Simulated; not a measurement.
The parent structure is Rh in the fcc (Cu type) structure (space group Fm-3m, No. 225; a = 3.830 Å).

The other end (x = 1) is Ir in the fcc (Cu type) structure (space group Fm-3m, No. 225): 14.50 Å³/atom, gap zero.

Method: PBE (PAW; 420 eV plane waves; no SOC).

Base values:

The shortest interatomic distance is 2.708 Å.

Perturbation: Ir replaces 33.3 % of the Rh, ordered in a cell of 3 atoms (starting symmetry P-3m1) and fully relaxed.

Tabulated Pauling electronegativity and covalent radius: Rh 2.28, 1.42 Å; Ir 2.20, 1.41 Å.

Starting cell:

```xyz
3
Lattice="-1.9219 0.0000 -1.9219 1.9219 -1.9219 0.0000 -3.8438 -3.8438 3.8438" Properties=species:S:1:pos:R:3 pbc="T T T"
Rh     0.0000     0.0000     0.0000
Ir    -1.9219    -3.8438     1.9219
Rh    -1.9219    -1.9219     0.0000
```

Q: What does the calculation give for the mixing energy, shortest interatomic distance and deviation of the volume from the linear after the change?

A: The mixing energy amounts to -0.02 eV/atom (to 0.01 eV only: unlike meshes or grids); the shortest interatomic distance rises by 0.005 Å (2.708 Å → 2.713 Å); the deviation of the volume from the linear (Vegard-type) interpolation comes out as 0.0 %.

Each cell is one ordered arrangement of few atoms, which overstates ordering effects compared with a random alloy. Stability against distortions was not tested. All final runs are without spin polarisation.
